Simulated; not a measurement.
Antifluorite Li₂Te

Level of theory: r²SCAN+SOC (PAW).

Run with plane-wave cutoff 560 eV, 10×10×10 k mesh, Fermi–Dirac smearing 0.01 eV, PAW data made under PBE.

Cell: relaxed at this level.

- equilibrium volume per atom = 23.02 Å³/atom
- bulk modulus B0 = 26.7 GPa
- lattice constant a = 6.513 Å
- band gap = 2.68 eV (indirect)
- smallest direct gap on the k points sampled = 3.57 eV
- pressure derivative B′ of the bulk modulus = 3.9

Measured, for comparison: equilibrium volume per atom 23.06 Å³/atom, lattice constant a 6.517 Å (temperature not stated, not corrected to a static lattice; as tabulated in Syrotyuk et al. (2015), arXiv:1510.06546). Computed (rounded) less measured: equilibrium volume per atom -0.2 %, lattice constant a -0.1 %.

The computed numbers hold no vibrational or temperature effects.

Cost on a shared machine: about 10 core-minutes (a rough figure).

The program is a first-principles code.
